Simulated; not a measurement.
Take Al$_{2}$CdS$_{4}$ (space group I-4, No. 82; a = 5.521 Å, c = 10.154 Å) as the base. Axes: x, y, z lie along a, b, c of the conventional cell.

Method: PBEsol, without spin-orbit coupling.

For the base:

- Gap character = indirect, k = (0.222, -0.222, 1/3) in the run's primitive reciprocal basis → Γ
- Band gap = 2.82 eV

It is then changed as follows: biaxial strain −3.00 %, plane normal [001], relaxed out of plane (Cartesian); in-plane vectors clamped, the third vector and the atoms free.

What happens to the valence-band top at Γ, gap character and band gap?

The valence-band top at Γ (three highest levels, from the VBM) is 0.00, 0.00, -0.15 eV; the gap character becomes direct at Γ (base: indirect, k = (0.222, -0.222, 1/3) in the run's primitive reciprocal basis → Γ); the band gap increases by 0.13 eV, from 2.82 eV to 2.95 eV.

No phonon test of stability was made.
